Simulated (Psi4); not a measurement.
Psi4 1.11, B3LYP/def2-svp: a series of growing systems, each on 32 threads, fitted integrals in core.

| Item | Result |
|---|---|
| task | energy |
| method | b3lyp |
| basis | def2-svp |
| memory | 64 GB |
| scf_type | df (default) |
| guess | auto, which took SAD (default) |
| diis_max_vecs | 10 (default) |
| scf_initial_accelerator | adiis (default) |
| e_convergence | 1e-06 (default) |
| d_convergence | 1e-06 (default) |
| dft_radial_points | 75 (default) |
| dft_spherical_points | 302 (default) |

It runs on a single node (Intel Xeon 6 (Granite Rapids), 96 cores on 1 socket, 2 hardware threads a core, 3 L3 cache groups, 3 NUMA nodes).

Wall times, medians of two to five repeats, each run alone on the node (launch to exit). Processes are pinned to neighbouring cores unless said otherwise. The times hold for this build (conda-forge: OpenMP (LLVM), MKL, Libint2). Scratch files lie in a memory file system.

Measured:

| system | basis functions | grid points | SCF iterations | wall time | peak memory |
|---|---|---|---|---|---|
| all-trans C4H10 (CCCC), 14 atoms | 106 | 298068 | 8 | 2.3 s | 1.3 GiB |
| all-trans C6H14 (CCCCCC), 20 atoms | 154 | 422126 | 8 | 3.0 s | 1.9 GiB |
| all-trans C8H18 (CCCCCCCC), 26 atoms | 202 | 546142 | 8 | 3.9 s | 2.8 GiB |

Still to run:

```
system                                                         basis functions  grid points
-------------------------------------------------------------  ---------------  -----------
all-trans C12H26 (CCCCCCCCCCCC), 38 atoms                                  298       794044
all-trans C16H34 (CCCCCCCCCCCCCCCC), 50 atoms                              394      1041930
all-trans C24H50 (CCCCCCCCCCCCCCCCCCCCCCCC), 74 atoms                      586      1537402
all-trans C32H66 (CCCCCCCCCCCCCCCCCCCCCCCCCCCCCCCC), 98 atoms              778      2033020
```

Task: Estimate time and memory of the remaining systems.

Result: The two largest measured give a power of ln(3.9/3.0) / ln(26/20) = 1.00 in the count of atoms; the table sets what it predicts beside the runs.

```json
[
 {"system": "all-trans C12H26 (CCCCCCCCCCCC), 38 atoms", "time by that power": "5.7 s", "SCF iterations": "8", "wall time": "6.2 s", "peak memory": "4.6 GiB"},
 {"system": "all-trans C16H34 (CCCCCCCCCCCCCCCC), 50 atoms", "time by that power": "7.5 s", "SCF iterations": "8", "wall time": "9.2 s", "peak memory": "6.6 GiB"},
 {"system": "all-trans C24H50 (CCCCCCCCCCCCCCCCCCCCCCCC), 74 atoms", "time by that power": "11 s", "SCF iterations": "8", "wall time": "20 s", "peak memory": "12 GiB"},
 {"system": "all-trans C32H66 (CCCCCCCCCCCCCCCCCCCCCCCCCCCCCCCC), 98 atoms", "time by that power": "15 s", "SCF iterations": "8", "wall time": "37 s", "peak memory": "19 GiB"}
]
```

From the smallest system to the largest the time grows as the power 1.4 of the count of atoms; from step to step the powers are 0.7, 1.0, 1.2, 1.4, 2.0, 2.2. In the smallest, launch, exit and the like take 1.3 s of the 2.3 s. The largest part is start, exit and steps without a timer (56 %) in the smallest system and J and K builds (JK) (51 %) in the largest.
